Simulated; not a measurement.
We look at the surface energy of the Ru(1 0 -1 0) slab, the mean of its two faces. Reaction: 10 Ru (hcp) → cell A.

Cell A: a slab of Ru (hcp, P6₃/mmc) cut along (1 0 -1 0), 10 atoms, rectangular cell of 2.72 × 4.29 Å (11.7 Å²), symmetry Pmmn within 0.02 Å, 10.0 Å thick under 16 Å of vacuum, in-plane vectors held at the crystal's; planes from bottom to top: Ru × 10; all atoms within 0.5 Å of the crystal's sites, in a cell too small to show a reconstruction; spin state with PBE: run without spin, k-point mesh 17×11×1.
```yaml
crystal:
  lattice:
    - [2.72180, 0.00000, 0.00000]
    - [0.00000, 4.29387, 0.00000]
    - [0.00000, 0.00000, 26.21429]
  atoms:
    - { symbol: Ru, position: [0.00000, 0.25000, 0.30947] }
    - { symbol: Ru, position: [0.50000, 0.75000, 0.33549] }
    - { symbol: Ru, position: [0.50000, 0.25000, 0.39492] }
    - { symbol: Ru, position: [0.00000, 0.75000, 0.42443] }
    - { symbol: Ru, position: [0.00000, 0.25000, 0.48532] }
    - { symbol: Ru, position: [0.50000, 0.75000, 0.51468] }
    - { symbol: Ru, position: [0.50000, 0.25000, 0.57557] }
    - { symbol: Ru, position: [0.00000, 0.75000, 0.60508] }
    - { symbol: Ru, position: [0.00000, 0.25000, 0.66451] }
    - { symbol: Ru, position: [0.50000, 0.75000, 0.69053] }
```

Reference: Ru (hcp, P6₃/mmc), 2 atoms in the cell, the relaxed perfect crystal repeated, atoms not moved again; spin state with PBE: run without spin, k-point mesh 17×11×19 on the run's own vectors.

Computed with an electronic-structure code (plane waves, PAW), its PAW set soft_1, cutoff 420 eV. The structures are at rest with PBE, within the held lattices. Neutral cells; Fermi-Dirac smearing of at most 0.10 eV in the solids, energies taken to zero width. A dispersion term (D3(BJ), or D4 for r2SCAN) was computed beside these levels and is taken off wherever the name lacks it. Nuclei at rest; no vibrational terms. Cells are local rest points, mostly with their start's symmetry. Values are for these cell sizes.

### Question
What value does PBE give?

### Answer
2.96 J/m², for 10 Ru (hcp) → cell A.

The program is a quantum-chemistry and plane-wave code.
